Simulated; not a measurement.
A 79-atom cell of Br vacancy in orthorhombic CsPbBr3, charge −1, off equilibrium (a step of a relaxation). The numbers are results of PBE, PAW (plane waves to 420 eV), not measurements. 1×2×1 shifted k-points, no spin polarisation. The relaxation began from the geometry relaxed at the charge before, with small random moves.

```
79
Lattice="17.062 0.000 0.000 0.000 11.893 0.000 0.000 0.000 16.525" Properties=species:S:1:pos:R:3 pbc="T T T"
Cs     0.450     3.031     8.130
Cs     3.938     9.062     4.171
Cs     4.806     2.950     4.318
Cs     7.957     8.888     0.130
Pb     0.031     0.005     4.094
Pb     0.085     5.914     4.076
Pb     4.234     0.009     0.009
Pb     4.162     5.908     0.097
Br     0.258     8.920     4.593
Br     1.724    11.385     1.626
Br     2.536     0.440     5.804
Br     2.587     5.544     5.761
Br     4.002     2.964     0.680
Br     4.421     8.926     7.784
Br     5.934     6.378     2.563
Br     6.027    11.499     2.450
Br     6.794     0.452     6.621
Br     6.837     5.504     6.657
Br     8.438     2.983     3.545
Cs     0.399     2.814    16.246
Cs     3.809     8.901    12.349
Cs     4.737     3.030    12.557
Cs     8.092     8.864     8.462
Pb    -0.008    -0.035    12.345
Pb    -0.014     5.936    12.390
Pb     4.274     0.018     8.301
Pb     4.286     5.937     8.279
Br     0.141     8.905    12.965
Br     1.745     6.365     9.934
Br     1.722    11.430     9.889
Br     2.509     0.435    14.052
Br     2.414     5.484    14.211
Br     4.114     2.975     8.868
Br     4.252     8.907    16.081
Br     5.984     6.367    10.759
Br     5.983    11.453    10.764
Br     6.766     0.473    14.855
Br     6.632     5.582    14.867
Br     8.397     2.966    11.838
Cs     9.094     2.973     8.164
Cs    12.299     8.879     3.962
Cs    13.372     2.998     4.265
Cs    16.483     8.980     0.101
Pb     8.560     0.013     4.146
Pb     8.525     5.944     4.151
Pb    12.753    -0.006     0.007
Pb    12.787     5.944     0.002
Br     8.610     8.930     4.738
Br    10.260     6.401     1.683
Br    10.236    11.407     1.663
Br    11.083     0.469     5.767
Br    11.069     5.499     5.774
Br    12.689     2.974     0.599
Br    12.902     8.922     7.640
Br    14.680     6.450     2.355
Br    14.561    11.434     2.438
Br    15.343     0.453     6.568
Br    15.333     5.596     6.388
Br    17.045     2.981     3.440
Cs     9.011     3.031    16.376
Cs    12.281     8.901    12.250
Cs    13.243     2.983    12.465
Cs    16.588     8.892     8.298
Pb     8.517     0.004    12.407
Pb     8.506     5.940    12.435
Pb    12.816    -0.013     8.228
Pb    12.820     5.954     8.231
Br     8.621     8.923    12.982
Br    10.359     6.304    10.010
Br    10.302    11.464     9.941
Br    11.024     0.481    14.077
Br    11.040     5.483    14.095
Br    12.795     2.968     8.773
Br    12.844     8.914    15.941
Br    14.580     6.402    10.690
Br    14.560    11.394    10.688
Br    15.238     0.344    14.786
Br    15.297     5.515    14.848
Br    16.930     2.953    11.833
```

Problem. Which atoms (counted from 1) feel the largest forces, and how much energy is released by the end of this relaxation?

Solution. 
| atom | Fx | Fy | Fz | size (eV/Å) |
|---|---|---|---|---|
| Pb6 | 0.22 | 0.07 | -0.15 | 0.28 |
| Pb8 | -0.07 | 0.04 | 0.19 | 0.20 |
| Br58 | -0.09 | 0.00 | 0.06 | 0.11 |
Relaxation lowers the energy by 0.43 eV.
